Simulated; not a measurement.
## K interstitial (graphite host)

Calculation: PBE-D3(BJ), PAW (plane waves to 420 eV). Cell and caveats: 64-site cell; 3×3×4 Γ-centred k-points; start: void with 7C nearest; 4×4×1 cells of graphite, only two layers thick, with the cell held fixed at the pristine host's size; not converged in cell size; relaxed from one start, so a lower configuration may exist.

Neighbours after relaxation, in Å: of the K atom: C 2.34, C 2.34, C 2.45, C 2.45, C 2.45, C 2.45.

Formation energies E_f are those of the neutral cell. Chemical conditions: host crystal and elements as references (Δμ(K) = 0.00 eV; K taken from its element, since no compound that bounds it was computed at this level; only phases computed here count, gases as isolated molecules at 0 K). Reference phases: K: bcc K.

The name describes the start; the neighbours show where the atoms ended.

The fixed, thin cell keeps the layers from spreading around the K atom, so the short K–C distances and the high E_f are those of a squeezed atom. They don't describe real intercalation, in which the layers move apart and K enters graphite readily.

```json
[
 {"charge": "0", "moment (μB)": "not spin-polarised", "point group": "C2h", "largest move off a lattice site (Å)": "0.51", "E_f, host crystal and elements as references (eV)": "3.65"}
]
```

Point groups are those of the whole cell at tolerances of 0.03 and 0.1 Å ("near" where only the looser one holds); none is given for unsettled states.
